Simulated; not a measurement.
What tensor shear ε_xy = +0.57 % does to C

The parent structure is C in the diamond structure (space group Fd-3m, No. 227; a = 3.572 Å). Axes: x, y, z lie along the cube axes.

It is then changed as follows: tensor shear ε_xy = +0.57 % (engineering shear γ = 0.0114); the atoms relax in the strained cell.

All numbers come from PBE (PAW, no SOC). Settings: 16×16×16 k-points, 0.05 eV Fermi–Dirac smearing.

| quantity | base | changed | shift |
|---|---|---|---|
| volume per atom | 5.69 Å³ | 5.69 Å³ | 0.00 Å³ |
| space group | Fd-3m (No. 227) | Imma (No. 74) | – |
| shortest interatomic distance | 1.547 Å | 1.541 Å | -0.0054 Å |
| energy relative to the base (free energy F) | 0 meV/atom | +1.3 meV/atom | +1.3 meV/atom |
| pressure (mean of the normal stresses, compression positive) | 0.00 GPa | 0.07 GPa | +0.061 GPa |
| band gap | 4.13 eV | 4.10 eV | -0.03 eV |
| gap character | – | indirect, Γ → Γ–X (75 % along) | – |
| smallest direct gap | 5.58 eV | 5.41 eV | -0.175 eV |
| valence-band top at Γ (three highest levels, from the VBM) | 0.00, 0.00, 0.00 eV | 0.00, -0.02, -0.03 eV | – |
| valley order (the lowest conduction-band minima on the path, energy above the VBM, named in the base's zone) | a point along ⟨100⟩, about 1.2 Å⁻¹ from Γ 4.13 eV | a point along [001], about 1.3 Å⁻¹ from Γ 4.10 eV; a point along [100], about 1.2 Å⁻¹ from Γ 4.14 eV; Γ 5.41 eV | – |
| stress (xx, yy, zz, yz, xz, xy; compression positive) | – | (0.09, 0.09, 0.01, 0.00, 0.00, -6.36) GPa | – |

Stability against distortions was not tested. Labels are those of the standard path for the cell's own space group.
